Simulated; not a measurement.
V_O in HfSiO4 (I4_1/amd): one set of geometries, relaxed with PBE, evaluated (PAW, plane waves to 420 eV, 500 eV under r2SCAN) with PBE, r2SCAN.

Set-up: 96-site cell; 2×2×2 shifted k-points; start: the O site; charged states image-corrected; no spin–orbit coupling; not converged in cell size; flagged in the runs: a doubtful potential alignment, a host whose relaxation on this sampling wasn't shown to rest, a strain field that reaches the edge of the cell.

| quantity | PBE | r2SCAN |
|---|---|---|
| host gap (eV) | 5.31 | [?] |
| ε(+2/+1) above the VBM (eV), not thermodynamic with PBE | 3.47 | [?] |
| ε(+1/0) above the VBM (eV), not thermodynamic with PBE | 0.89 | [?] |
| largest moment on one atom at charge +1 (μB) | 0.10 | [?] |
| neutral formation energy against O2 molecule in a box (eV) | 5.62 | [?] |

Given the lower rungs, what does r2SCAN give?


- host gap (eV), r2SCAN: 5.87
- ε(+2/+1) above the VBM (eV), not thermodynamic with PBE, r2SCAN: 3.77
- ε(+1/0) above the VBM (eV), not thermodynamic with PBE, r2SCAN: 1.38
- largest moment on one atom at charge +1 (μB), r2SCAN: 0.10
- neutral formation energy against O2 molecule in a box (eV), r2SCAN: 6.30

The program is a code for electronic structure.
